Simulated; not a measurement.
```yaml
crystal:
  lattice:
    - [3.15378, 0.00000, 0.00000]
    - [-1.57689, 2.73125, 0.00000]
    - [0.00000, 0.00000, 32.51510]
  atoms:
    - { symbol: Mg, position: [0.33333, 0.66667, 0.99835] }
    - { symbol: O, position: [0.33333, 0.66667, 0.05923] }
    - { symbol: Mg, position: [0.66667, 0.33333, 0.08100] }
    - { symbol: O, position: [0.66667, 0.33333, 0.14181] }
    - { symbol: Mg, position: [0.33333, 0.66667, 0.16357] }
    - { symbol: O, position: [0.33333, 0.66667, 0.22437] }
    - { symbol: Mg, position: [0.66667, 0.33333, 0.24613] }
    - { symbol: O, position: [0.66667, 0.33333, 0.30693] }
    - { symbol: Mg, position: [0.33333, 0.66667, 0.32869] }
    - { symbol: O, position: [0.33333, 0.66667, 0.38950] }
    - { symbol: Mg, position: [0.66667, 0.33333, 0.41131] }
    - { symbol: O, position: [0.66667, 0.33333, 0.47221] }
    - { symbol: Zn, position: [0.33333, 0.66667, 0.49582] }
    - { symbol: O, position: [0.33333, 0.66667, 0.55673] }
    - { symbol: Zn, position: [0.66667, 0.33333, 0.57984] }
    - { symbol: O, position: [0.66667, 0.33333, 0.64088] }
    - { symbol: Zn, position: [0.33333, 0.66667, 0.66400] }
    - { symbol: O, position: [0.33333, 0.66667, 0.72505] }
    - { symbol: Zn, position: [0.66667, 0.33333, 0.74817] }
    - { symbol: O, position: [0.66667, 0.33333, 0.80922] }
    - { symbol: Zn, position: [0.33333, 0.66667, 0.83233] }
    - { symbol: O, position: [0.33333, 0.66667, 0.89335] }
    - { symbol: Zn, position: [0.66667, 0.33333, 0.91657] }
    - { symbol: O, position: [0.66667, 0.33333, 0.97751] }
```

Values marked by level come from PBE (plane waves to 420 eV, PAW); HSE06 (plane waves to 420 eV, PAW); HSE06 with spin-orbit coupling (plane waves to 420 eV, PAW). Geometries and values that name no level are of the first. Values not marked SOC have no spin–orbit coupling; PBE gaps are too small against experiment. Its k-point mesh 9×9×1, Fermi–Dirac width 0.01 eV. HSE06 ran on meshes of its own (6×6×1, 9×9×4); its edges and gaps are taken over the mesh and over extra points off it, mostly where PBE has its edges.

Q: This cell holds two materials in layers. Name them, and give its gap and band alignment.

A: A (0001) superlattice of 6 layers of MgO and 6 of ZnO (both in the wurtzite type), in-plane lattice that of GaN strained by -2 %; the cell holds Mg6O12Zn6 (MgO held in this type, which need not be the stable form). Offsets are the edge of ZnO less that of MgO.
The strain of bulk ZnO held on this lattice, in plane and along the normal is -3.83 %, then +3.42 % and the PBE gap of the superlattice over the mesh and listed points off it comes out as 0.96 eV. The slope of the mean potential energy in MgO comes out as +2.7 MV/cm × e, the slope of the mean potential energy in ZnO is -2.6 MV/cm × e and the HSE06 gap of the superlattice over the mesh and listed points off it comes out as 2.57 eV. The HSE06+SOC gap of the superlattice over the mesh and listed points off it is 2.57 eV. The valence offset, ZnO less MgO (PBE) is +1.36 eV and the valence offset, ZnO less MgO (HSE06 edges on the PBE line-up) is +1.34 eV. The conduction offset, ZnO less MgO (HSE06 edges on the PBE line-up) is -1.70 eV. The alignment (HSE06 edges on the PBE line-up) comes out as type I (straddling).
